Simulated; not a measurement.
**Input and output of a self-consistent single point for Ni3Fe (Pm-3m, 4 atoms in the cell) (unnamed code)**

Method: PBE (plane waves, PAW; the unnamed code).

The input file:

Unnamed-code input:
```yaml
crystal:
  lattice:
    - [3.587630, 0.000000, 0.000000]
    - [0.000000, 3.587630, 0.000000]
    - [0.000000, 0.000000, 3.587630]
  atoms:
    - { symbol: Fe, position: [0.000000, 0.000000, 0.000000], spin: 3.0 }
    - { symbol: Ni, position: [0.000000, 0.500000, 0.500000], spin: 0.5 }
    - { symbol: Ni, position: [0.500000, 0.000000, 0.500000], spin: 0.5 }
    - { symbol: Ni, position: [0.500000, 0.500000, 0.000000], spin: 0.5 }
kpoints:
  mp_grid: { grid: [7, 7, 7] }
hamiltonian:
  xc: pbe
  pseudopotentials: { kind: paw }
magnetization:
  spin_polarized: true
scf:
  occupations: { method: fermi_dirac, width: 0.05 }
output:
  forces: true
  eigenvalues: true
  stress: true
```

The program printed (abridged):

```
WARN basis.ecutwfc = 420 eV, the default
WARN dft: RAYON_NUM_THREADS=1 ignored (pool sized by the plan → 1); use --threads N
Pseudopotentials: kind: paw
Pseudopotential: Fe, paw, valence charge 16
Pseudopotential: Ni, paw, valence charge 18
Crystal: 4 atoms, lattice volume = 46.177 Å³
Basis set: ecut = 420 eV, 895 PW (Γ), exchange–correlation on 48×48×48 points (8 copies of the dense FFT grid, shifted against one another)
Bands: 45, of which v1, the nominal top of the filled ones, is band 35 counted from 1 (34 counted from 0)
Symmetry: 48 space group operations
Space group: Pm-3m (ITA 221), of the structure as read, at distance tolerance 3.6e-5 Å
Magnetic group: BNS 221.92 (UNI 1594), of the structure as read, at distance tolerance 3.6e-5 Å
k-points: 20 of 343
Initial density: superposition of atomic densities (chi_scale 0.1, normalization cell)
Starting moments: Σ|m| = 4.5 μB on 4 of 4 sites
Initial wavefunctions: pseudopotential atomic-orbital guess
Eigensolver: davidson
Functional: x = pbe(κ = 0.804, μ = 0.2195149727645171), c = pbe(β = 0.06672455060314922)
SCF iter   1: F=—  HF=-21997.739052 eV  |F-HF|=—  |Δ(HF+E_count)|=         —  Δρ=1.03e-1 (↑3.50e-2 ↓1.03e-1)  dr2=2.23e0  dr2_m=1.72e0  M=5.422 μB ∫|m|=5.668 μB  β_m=0.30  ethr=3.10e-3  ⟨swp⟩=5.8  Hψ=5869  notcnv=0  defer=6
Mixer restart at iter 1: flushing history
all-band conjugate gradients solve this SCF's bands
preconditioner: auto → Kerker (q_TF=auto, 2.924 Å⁻¹)
spin=Collinear: Kerker preconditioning applied to the charge; magnetization (m = ρ↑ − ρ↓) channel mixes plain (no charge-response kernel on spin).
SCF iter   2: F=—  HF=-21997.311105 eV  |F-HF|=—  |Δ(HF+E_count)|=   4.28e-1  Δρ=4.56e-2 (↑4.56e-2 ↓4.34e-2)  dr2=4.42e-1  dr2_m=7.00e-1  M=5.307 μB ∫|m|=5.608 μB  β_m=0.41  ethr=3.10e-3  ⟨swp⟩=2.1  Hψ=2668  notcnv=0  defer=76
SCF iter   3: F=—  HF=-21998.799935 eV  |F-HF|=—  |Δ(HF+E_count)|=    1.49e0  Δρ=2.64e-2 (↑2.64e-2 ↓1.71e-2)  dr2=1.03e-1  dr2_m=1.77e-1  M=5.186 μB ∫|m|=5.573 μB  β_m=0.60  ethr=6.31e-4  ⟨swp⟩=2.8  Hψ=2933  notcnv=0  defer=78
SCF iter   4: F=—  HF=-21999.866505 eV  |F-HF|=—  |Δ(HF+E_count)|=    1.07e0  Δρ=2.26e-2 (↑1.68e-2 ↓2.26e-2)  dr2=5.21e-1  dr2_m=1.05e-2  M=5.025 μB ∫|m|=5.499 μB  β_m=0.59  ethr=1.47e-4  ⟨swp⟩=2.8  Hψ=3470  notcnv=0  defer=76
SCF iter   5: F=—  HF=-21999.966052 eV  |F-HF|=—  |Δ(HF+E_count)|=   9.95e-2  Δρ=9.63e-3 (↑9.40e-3 ↓9.63e-3)  dr2=1.20e-1  dr2_m=1.50e-3  M=5.010 μB ∫|m|=5.507 μB  β_m=0.67  ethr=1.47e-4  ⟨swp⟩=2.9  Hψ=3062  notcnv=0  defer=76
SCF iter   6: F=—  HF=-21999.982017 eV  |F-HF|=—  |Δ(HF+E_count)|=   1.60e-2  Δρ=4.72e-3 (↑1.36e-3 ↓4.72e-3)  dr2=6.57e-3  dr2_m=2.16e-3  M=5.001 μB ∫|m|=5.514 μB  β_m=0.83  ethr=1.47e-4  ⟨swp⟩=2.4  Hψ=3080  notcnv=0  defer=79
SCF iter   7: F=—  HF=-21999.984568 eV  |F-HF|=—  |Δ(HF+E_count)|=   2.55e-3  Δρ=1.13e-3 (↑1.02e-3 ↓1.13e-3)  dr2=1.06e-3  dr2_m=2.12e-4  M=5.004 μB ∫|m|=5.523 μB  β_m=0.92  ethr=9.39e-6  ⟨swp⟩=2.0  Hψ=2886  notcnv=0  defer=79
SCF iter   8: F=—  HF=-21999.984660 eV  |F-HF|=—  |Δ(HF+E_count)|=   9.18e-5  Δρ=9.79e-4 (↑3.36e-4 ↓9.79e-4)  dr2=4.96e-4  dr2_m=4.99e-5  M=5.002 μB ∫|m|=5.524 μB  β_m=0.96  ethr=1.51e-6  ⟨swp⟩=2.0  Hψ=3125  notcnv=0  defer=79
SCF iter   9: F=—  HF=-21999.984738 eV  |F-HF|=—  |Δ(HF+E_count)|=   7.88e-5  Δρ=2.33e-4 (↑1.24e-4 ↓2.33e-4)  dr2=4.08e-5  dr2_m=1.91e-6  M=5.002 μB ∫|m|=5.524 μB  β_m=0.98  ethr=7.09e-7  ⟨swp⟩=1.5  Hψ=2077  notcnv=0  defer=79
SCF iter  10: F=—  HF=-21999.984740 eV  |F-HF|=—  |Δ(HF+E_count)|=   1.23e-6  Δρ=4.14e-5 (↑4.14e-5 ↓2.79e-5)  dr2=1.33e-6  dr2_m=1.26e-7  M=5.003 μB ∫|m|=5.524 μB  β_m=0.99  ethr=5.83e-8  ⟨swp⟩=2.0  Hψ=2558  notcnv=0  defer=79
SCF iter  11: F=—  HF=-21999.984740 eV  |F-HF|=—  |Δ(HF+E_count)|=   3.23e-8  Δρ=1.35e-5 (↑1.03e-5 ↓1.35e-5)  dr2=1.28e-7  dr2_m=5.98e-9  M=5.003 μB ∫|m|=5.524 μB  β_m=0.95  ethr=1.89e-9  ⟨swp⟩=1.6  Hψ=2134  notcnv=0  defer=79
SCF iter  12: F=—  HF=-21999.984740 eV  |F-HF|=—  |Δ(HF+E_count)|=   1.50e-8  Δρ=1.42e-5 (↑9.46e-6 ↓1.42e-5)  dr2=1.61e-7  dr2_m=3.00e-9  M=5.003 μB ∫|m|=5.524 μB  β_m=0.95  ethr=1.82e-10  ⟨swp⟩=2.1  Hψ=2971  notcnv=0  defer=79
SCF iter  13: F=—  HF=-21999.984740 eV  |F-HF|=—  |Δ(HF+E_count)|=   1.78e-8  Δρ=4.15e-6 (↑2.05e-6 ↓4.15e-6)  dr2=1.30e-8  dr2_m=5.92e-10  M=5.003 μB ∫|m|=5.524 μB  β_m=0.87  ethr=1.82e-10  ⟨swp⟩=2.0  Hψ=2472  notcnv=0  defer=79
SCF iter  14: F=-21999.984740 eV  HF=-21999.984740 eV  |F-HF|=6.37e-10  |Δ(HF+E_count)|=  9.68e-10  Δρ=7.64e-7 (↑3.10e-7 ↓7.64e-7)  dr2=6.60e-10  dr2_m=2.67e-11  M=5.003 μB ∫|m|=5.524 μB  ethr=1.86e-11  ⟨swp⟩=7.3  Hψ=6827  notcnv=0
SCF 1 converged in 14 iterations: F = -21999.984740 eV  dr2 = 6.60e-10
SCF converged after 14 iterations
Magnetization: 5.0026 μB (37.5013 up, 32.4987 down)
Absolute magnetization: 5.5275 μB (∫|ρ↑−ρ↓|, with the PAW one-centre terms)
Spin contamination: 0.1087 ħ² per cell (⟨S²⟩ above its minimum at these occupations)
Per-site moments (μB) at R_I (Å): [(2.9791144685767024, 1.046445469322671), (0.7302351880192736, 1.046445469322671), (0.7302351880192735, 1.046445469322671), (0.730235188019274, 1.046445469322671)]
Free energy (F): -21999.984740 eV
Harris-Foulkes:  -21999.984740 eV  (|F-HF|=6.37e-10)
Internal energy: -21999.960863 eV  (E = F + TS)
E sigma→0 (E₀):  -21999.972801 eV
Entropy (-TS):   -0.023877 eV (-5.969 meV/atom)
Fermi energy:    17.471848 eV
--- Per-component energies (eV) ---
  E_band       = -1133.224380
  E_kinetic    = 1190.822548
  E_local      = -12714.620389  (includes V_loc(G=0)·N_el)
  E_nonlocal   = 2127.653364
  E_hartree    = 5308.288364
  E_xc         = -370.407302
  E_vxc        = -477.284555  (∫ρ·V_xc dr)
  E_paw        = -6256.759610  (= ΣΔE_a)
  E_vpaw       = -1876.375523  (= ΣTr[D̂ρ^β])
  E_aug_tail   = 0.002325  (compensation charges beyond the density's cutoff)
  E_ewald      = -11284.940163
  E_smearing   = -0.023877  (= −TS)
  E_closure    = 0.000000  (closes the sum)
  Σ components = -21999.984740   (vs F -21999.984740, Δ=0.00e0)
--- Forces (eV/Å), atoms counted from 1 ---
  atom   1  Fe    -0.00000000     0.00000000    -0.00000000
   [... zero for the other atoms too ...]
  max |Σ_I F_I| component: 1.69e-28 eV/Å
--- Stress (GPa, compression-positive) ---
       -6.156764      -0.000000       0.000000
       -0.000000      -6.156764       0.000000
        0.000000       0.000000      -6.156764
  P = ⅓ Tr σ = -6.1568 GPa (-61.568 kbar)
  The stress holds the Pulay correction. Without it, at fixed plane waves, as pw.x and ABINIT print it: P = -6.2202 GPa
--- Band table (eV; the first three rows and the last of 40) ---
  k-point 0 ↑: bands = ["-86.2694", "-86.2440", "-86.2440", "-71.7264", "-46.6934", "-46.6934", "-46.6934", "-46.6336", "-46.6336", "-46.6336", "-46.5696", "-46.5696", "-46.5696", "-37.7509", "-37.7509", "-37.7509", "8.5300", "12.3174", "12.3174", [...]
  k-point 1 ↑: bands = ["-86.2683", "-86.2451", "-86.2440", "-71.7264", "-46.6901", "-46.6901", "-46.6881", "-46.6345", "-46.6345", "-46.6338", "-46.5753", "-46.5720", "-46.5720", "-37.7517", "-37.7510", "-37.7510", "8.7865", "12.3890", "12.4333", [...]
  k-point 2 ↑: bands = ["-86.2653", "-86.2481", "-86.2440", "-71.7264", "-46.6816", "-46.6816", "-46.6735", "-46.6374", "-46.6374", "-46.6343", "-46.5906", "-46.5775", "-46.5775", "-37.7536", "-37.7512", "-37.7512", "9.5311", "12.4202", "12.7228", [...]
  k-point 19 ↓: bands = ["-85.3047", "-85.3034", "-85.3034", "-68.2837", "-45.7921", "-45.7701", "-45.7699", "-45.7699", "-45.6706", "-45.6706", "-45.6696", "-45.6435", "-45.6435", "-34.3898", "-34.3896", "-34.3896", "13.0270", "13.2892", "13.2892", [...]
```

The run converged in 14 iterations.

The starting cell has typed, rounded lattice constants, without a prior relaxation at this level. Its lattice was rescaled by a random factor within 2.5 % of one. The magnetic order is the one reached from the typed start; others were not searched systematically. With a pressure of about -6 GPa the cell is away from its equilibrium volume at this level. The unnamed code's pressure includes its estimate of the finite-basis (Pulay) stress.
